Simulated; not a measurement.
The starting structures come from a database of crystals and need not be the phases stable at ambient conditions.

 Where the default PAW files enter, the runs use the earlier of the program's two default sets.

Data:

```
CELL_PARAMETERS angstrom
      3.37770     0.00000     0.00000
      0.00000     5.39653     0.00000
      0.00000     0.00000     4.42562
ATOMIC_POSITIONS crystal
  Fe 0.50000 0.50000 0.50000
  Fe 0.00000 0.00000 0.00000
  S  0.50000 0.87818 0.29959
  S  0.50000 0.12182 0.70041
  S  0.00000 0.62182 0.79959
  S  0.00000 0.37818 0.20041
```

Space group of this cell: Pnnm. The cell is taken as given; by PBEsol its mean pressure is -5.9 GPa.

The numbers are results of PBEsol (plane waves, PAW), not measurements.

The current runs along the normal of the first two printed vectors; no spin-orbit coupling. Scaled by the factor s: both lengths across the current (ions clamped). Meshes 10×6×8 and 10×6 across the current in all rows.

```csv
s,mean pressure (GPa),slowest mid-gap decay constant κ (1/Å)
0.98,0.9,0.136
1.00,-5.9,0.147
1.02,-11.2,?
```

**Question.** Take the slope of the slowest mid-gap decay constant κ against ln s from the two given rows, extrapolate to s = 1.02, and say what the run there gives.

**Answer.** Slope = (0.136 − 0.147) / ln 0.98 = 0.544 1/Å. The line gives 0.147 + (0.544) × ln 1.02 = 0.158 1/Å. The run gives 0.159 1/Å, which agrees with the line: a difference of 0.001 1/Å is within the rounding and the error of placing mid-gap from band edges on the k-mesh.
